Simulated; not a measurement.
# PtS2: biaxial strain +3.00 %, plane normal [001], relaxed out of plane

Take PtS₂ in the CdI2 type structure (space group P-3m1, No. 164; a = 3.5595 Å, c = 4.3825 Å; layered; relaxed with 0.1 eV smearing) as the base. Axes: x lies along a and z along c of the hexagonal cell.

One thing is altered: biaxial strain +3.00 %, plane normal [001], relaxed out of plane (Cartesian); in-plane vectors clamped, the third vector and the atoms free.

Level of theory: PBEsol-D3(BJ) (PAW, spin-orbit coupling left out). Settings: 19×19×13 k-points, 0.1 eV Fermi–Dirac smearing.

| quantity | base | changed | shift |
|---|---|---|---|
| volume per atom | 16.03 Å³ | 16.47 Å³ | +0.44 Å³ |
| space group | P-3m1 (No. 164) | P-3m1 (No. 164) | – |
| shortest interatomic distance | 237.4 pm | 240.0 pm | +2.6 pm |
| pressure (mean of the normal stresses, compression positive) | 0.0 GPa | -5.4 GPa | -5.4 GPa |
| band gap | zero | zero | – |
| out-of-plane strain | – | -3.17 % | – |
| ratio −ε⊥/ε∥ | – | 1.06 | – |
| mean in-plane stress (compression positive) | – | -8.1 GPa | – |

Whether these cells are dynamically stable was not tested. The final runs are not spin-polarised. This level pulls the layers of PtS2 much too close together: the relaxed c axis is far shorter than the real crystal's. The zero gap and the out-of-plane response belong to this collapsed spacing and shouldn't be taken for those of real PtS2, which is a semiconductor.
